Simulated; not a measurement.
Structures of equal composition on the (100) surface of rock-salt TiN: Al on all Ti sites of the second plane; Al on all Ti sites of the top plane. The slabs share one bottom face, and each structure is named by its start. These are constructed structures in small cells; real faces may alloy, dewet or reconstruct in larger ones, and not all known structures of the face are among them. Slabs of about 10 Å with all that they carry, Fermi-Dirac smearing of 0.1 eV. Bottom of the slabs: a bare face, its two planes held. Relaxed from the named starts with such symmetry as they have, on meshes of like density; energies extrapolated to zero smearing; no spin-orbit coupling, no U. Spin-polarised runs, if any, are marked in brackets, and their order is one that fits the cell; the others ran without spin.

Host crystal: rock-salt TiN, a metal or without a clear band gap (PBE).

These are r2SCAN, at the PBE geometry (plane waves to 500 eV, PAW) values and carry that method's errors.

### Question
Order them by energy per 1x1 cell (lowest first) at the level r2SCAN, at the PBE geometry.

### Answer
Al on all Ti sites of the top plane (0.000 eV), Al on all Ti sites of the second plane (0.256 eV)
